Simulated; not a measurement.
Crystal: MgAl$_{2}$O$_{4}$ (Fd-3m, spinel, 14 atoms a cell, 9.4 Å³ an atom); both levels run on this one cell.

Complex bands along the normal of (001) by the program (plane waves, PAW, no spin-orbit coupling). r2SCAN gives a gap of 6.21 eV and a slowest mid-gap decay of 0.407 1/Å.

Task: What does PBE give on the same cell, and what does that do to the current through 2 nm?

Result: Gap 5.42 eV, κ = 0.376 1/Å. The mid-gap transmission through 2 nm changes by exp(2 × 20 × (0.407 − 0.376)) = a factor of 3.5 against r2SCAN.

The program is a code for electronic structure.
